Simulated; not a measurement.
White tin (β-Sn) was calculated with revPBE (plane waves, PAW).

From the output:

```
Relaxation: its limit of steps is 80 (relax.max_steps)
Crystal: 2 atoms, lattice volume = 60.366 Å³
Basis set: ecut = 520 eV, 1607 PW (Γ), exchange–correlation on 72×72×72 points (8 copies of the dense FFT grid, shifted against one another)
Bands: 18, of which v1, the nominal top of the filled ones, is band 14 counted from 1 (13 counted from 0)
Symmetry: 16 space group operations
Space group: I41/amd (ITA 141), of the structure as read, at distance tolerance 3.9e-5 Å
k-points: 641 of 8000
Functional: x = revpbe(κ = 1.245, μ = 0.2195149727645171), c = pbe(β = 0.06672455060314922)
SCF iter   1: F=—  HF=-12060.506627 eV  |F-HF|=—  |Δ(HF+E_count)|=         —  Δρ=2.15e-3  dr2=1.28e-3
SCF iter   2: F=—  HF=-12060.505343 eV  |F-HF|=—  |Δ(HF+E_count)|=   1.28e-3  Δρ=8.79e-4  dr2=2.40e-4
  ...
SCF 1 converged in 6 iterations: F = -12060.505444 eV  dr2 = 7.63e-9
Crystal: 2 atoms, lattice volume = 60.366 Å³
Initial density: handed on by an earlier stage of this run
SCF iter   5: F=—  HF=-12060.505444 eV  |F-HF|=—  |Δ(HF+E_count)|=  7.82e-11  Δρ=2.04e-7  dr2=1.59e-11
SCF iter   6: F=-12060.505444 eV  HF=-12060.505444 eV  |F-HF|=7.28e-12  |Δ(HF+E_count)|=  3.64e-12  Δρ=8.60e-8  dr2=2.51e-12
SCF 2 converged in 6 iterations: F = -12060.505444 eV  dr2 = 2.51e-12
SCF converged after 6 iterations
Free energy (F): -12060.505444 eV
Internal energy: -12060.496844 eV  (E = F + TS)
E sigma→0 (E₀):  -12060.501144 eV
Fermi energy:    9.293097 eV
--- Forces (eV/Å), atoms counted from 1 ---
  atom   1  Sn     0.00000000     0.00000000     0.00000000
  atom   2  Sn     0.00000000    -0.00000000     0.00000000
--- Stress (GPa, compression-positive) ---
       -1.576068       0.000000       0.000000
        0.000000      -1.576068      -0.000000
        0.000000       0.000000      -1.566815
  P = ⅓ Tr σ = -1.5730 GPa (-15.730 kbar)
```

Write an input file that could have produced this run (the log leaves some choices open).

This is not unique; one that fits is 
Input:
```yaml
crystal:
  lattice:
    - [-3.0328837396, 3.0328837396, 1.6406788573]
    - [3.0328837396, -3.0328837396, 1.6406788573]
    - [3.0328837396, 3.0328837396, -1.6406788573]
  atoms:
    - { symbol: Sn, position: [0.25, 0.75, 0.5] }
    - { symbol: Sn, position: [0.0, 0.0, 0.0] }
basis:
  ecutwfc: 520
  ecutrho_ratio: 4
  xc_grid: 2
kpoints:
  mp_grid: { grid: [20, 20, 20] }
hamiltonian:
  xc: revpbe
  dispersion: none
  pseudopotentials: { kind: paw }
scf:
  occupations: { method: fermi_dirac, width: 0.05 }
output:
  forces: true
  stress: true
  eigenvalues: true
relax:
  f_tol: 0.004
  escape_saddle: false
  max_steps: 80
  cell: { stress_tol: 0.02, fix: [volume] }
```

The cell is one volume of an energy–volume scan, off the minimum.

The PAW data were made under PBE.

Note: the cell is over a tenth larger than the published one: its volume was set by the scan and held fixed, and the negative pressure shows that it is stretched beyond revPBE's own minimum, so the excess isn't the functional's overestimate alone.

Cost on a shared machine: roughly 2.1 core-minutes.
